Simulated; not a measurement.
We look at the energy of configuration A over configuration B. The value is E(A) − E(B).

Cell A: a stack of composition ScSi2As4 on the in-plane vectors of As (R-3m) (0001), but not a cut of that crystal, 7 atoms, hexagonal cell of 3.78 Å (12.4 Å²), symmetry P-6m2 within 0.02 Å, 10.0 Å thick under 16 Å of vacuum, so it may be strained; planes from bottom to top: As | Si | As | Sc | As | Si | As; foreign atoms: Sc bound to 6 As at 2.72 Å; two times Si bound to 4 As at 2.33–2.43 Å; a model cell; spin state with PBE: no moments, k-point mesh 9×9×1.
```yaml
crystal:
  lattice:
    - [3.78374, 0.00000, 0.00000]
    - [-1.89187, 3.27682, 0.00000]
    - [0.00000, 0.00000, 25.66009]
  atoms:
    - { symbol: Sc, position: [0.33333, 0.66667, 0.50000] }
    - { symbol: As, position: [0.66667, 0.33333, 0.56325] }
    - { symbol: Si, position: [0.66667, 0.33333, 0.65400] }
    - { symbol: As, position: [0.33333, 0.66667, 0.69569] }
    - { symbol: As, position: [0.66667, 0.33333, 0.43675] }
    - { symbol: Si, position: [0.66667, 0.33333, 0.34600] }
    - { symbol: As, position: [0.33333, 0.66667, 0.30431] }
```

Cell B: a stack of composition ScSi2As4 on the in-plane vectors of As (R-3m) (0001), but not a cut of that crystal, 7 atoms, hexagonal cell of 3.78 Å (12.4 Å²), symmetry P-6m2 within 0.02 Å, 10.0 Å thick under 16 Å of vacuum, so it may be strained; planes from bottom to top: As | Si | As | Sc | As | Si | As; foreign atoms: Sc bound to 6 As at 2.72 Å; two times Si bound to 4 As at 2.32–2.43 Å; a model cell; spin state with PBE: no moments, k-point mesh 9×9×1.
```xyz
7
Lattice="3.7837 0.0000 0.0000 -1.8919 3.2768 0.0000 0.0000 0.0000 25.6601" Properties=species:S:1:pos:R:3 pbc="T T T"
Sc     0.0000     2.1845    12.8300
As     1.8919     1.0923    14.4502
Si     1.8919     1.0923    16.7697
As     0.0000     0.0000    17.8333
As     1.8919     1.0923    11.2099
Si     1.8919     1.0923     8.8904
As     0.0000     0.0000     7.8268
```

Plane-wave PAW calculations with the program, its default PAW set, cutoff 420 eV, 500 eV for r2SCAN. The structures are at rest with PBE+D3(BJ), within the held lattices; other levels are single points on them. Neutral cells; Fermi-Dirac smearing of at most 0.05 eV in the solids, energies taken to zero width. The lattices are those relaxed with PBE+D3(BJ) or held as stated, so at other levels the solids can be strained, which adds to the spread. A dispersion term (D3(BJ), or D4 for r2SCAN) was computed beside these levels and is taken off wherever the name lacks it. No zero-point or thermal terms. The structures are the rest points that the relaxations reached, not proven lowest. No correction for cell size. Cell A has symmetry P-6m2 within 0.02 Å and got no random move, so less symmetric positions, which may lie lower, weren't tried. Cell B has symmetry P-6m2 within 0.02 Å and got no random move, so less symmetric positions, which may lie lower, weren't tried.

### Question
Give the value at the level PBE+D3(BJ).

### Answer
0.05 eV for A less B, so B lies slightly lower.

### Question
How does the value move with the functional?

### Answer
```tsv
Method	value (eV)	less PBE+D3(BJ)
PBE	0.04	-0.01
r2SCAN	0.05	0.00
r2SCAN+D4	0.05	0.00
```

The levels shown span only 0.01 eV, too little to tell them apart.
